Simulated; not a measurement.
## CdTe: x(Hg) = 0.5, 8 atoms, Pmn2_1

Base system: CdTe in the zinc blende structure (space group F-43m, No. 216; a = 6.618 Å).

The other end (x = 1) is HgTe in the zinc blende structure (space group F-43m, No. 216): 36.77 Å³/atom, gap zero.

It is then changed as follows: Hg replaces 50.0 % of the Cd, ordered in a cell of 8 atoms (starting symmetry Pmn2_1) and fully relaxed.

Method: PBE (PAW, no spin-orbit coupling). k-mesh 10×5×7 (Γ-centred); smearing 0.05 eV (Fermi–Dirac), for the changed cell.

```csv
quantity,base,changed,shift
density,5.50 g/cm³,6.46 g/cm³,+0.96 g/cm³
shortest interatomic distance,2.866 Å,2.867 Å,+0.0017 Å
band gap,0.59 eV,zero,–
mixing energy (to 0.01 eV only: unlike meshes or grids),–,0.00 eV/atom,–
deviation of the volume from the linear (Vegard-type) interpolation,–,0.0 %,–
mean first-shell distances,–,"Cd–Te 2.868 Å (end compound 2.866 Å), Hg–Te 2.878 Å (end compound 2.880 Å)",–
```

Final structure:

```xyz
8
Lattice="4.6949 0.0000 0.0000 0.0000 9.3793 0.0000 0.0000 0.0000 6.6328" Properties=species:S:1:pos:R:3 pbc="T T T"
Te     2.3474     8.2035     1.6661
Te     0.0000     1.1758     4.9825
Te     2.3474     3.5249     1.6464
Te     0.0000     5.8543     4.9628
Hg     0.0000     8.2013     0.0040
Hg     2.3474     1.1780     3.3204
Cd     0.0000     3.5216     6.6326
Cd     2.3474     5.8577     3.3162
```

Cost of the whole job for the changed cell (relaxation, final SCF and bands): roughly 13 core-minutes.

Each cell is one ordered arrangement of few atoms, which overstates ordering effects compared with a random alloy. Spin-orbit coupling, missing from the scalar runs, can matter with Hg and Te. No phonon test of stability was made. All final runs are without spin polarisation. Gaps under 0.05 eV, about the width of the smearing, are given as zero. A zero or small gap of CdHgTe2 and HgTe can be the functional's error rather than a property of the material.
